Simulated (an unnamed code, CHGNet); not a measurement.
## How well does each level of theory give the equilibrium volume per atom of TeO₂ (P2₁2₁2₁, No. 19)?

Reference value: 15.13 Å³/atom (measured, 296 K, copied from a table, unchecked, no zero-point or thermal correction; as tabulated in doi:10.1107/S2414314617017576).

| level (code) | value (Å³/atom) | difference (%) |
|---|---|---|
| CHGNet-r²SCAN (CHGNet) | 15.94 | +5.4 |
| LDA (unnamed code) | 13.97 | -7.7 |
| PBE (unnamed code) | 17.05 | +12.7 |
| PBEsol (unnamed code) | 15.14 | +0.1 |
| r²SCAN (unnamed code) | 15.85 | +4.8 |

The reference is not for a static lattice or low temperature, so close values are not ranked against it. Off by more than 3.8 % (a bound picked here): CHGNet-r²SCAN (+5.4 %), LDA (-7.7 %), PBE (+12.7 %), r²SCAN (+4.8 %).

The measured value isn't corrected to a static lattice, so vibrations enter the comparison. A static lattice is as a rule a little smaller than the measured one.  PBE: the cell is over a tenth larger than the published one, though it keeps the space group and similar atomic positions. Cutoffs differ between the levels. The unnamed code's density-functional and Hartree–Fock values are scalar-relativistic unless marked +SOC, with PAW data made under PBE.

Machine-learned potentials (CHGNet-r²SCAN) are trained on DFT data, which may include these solids.

Differences are worked out from the printed values.

The unnamed code is a quantum-chemistry and plane-wave program.
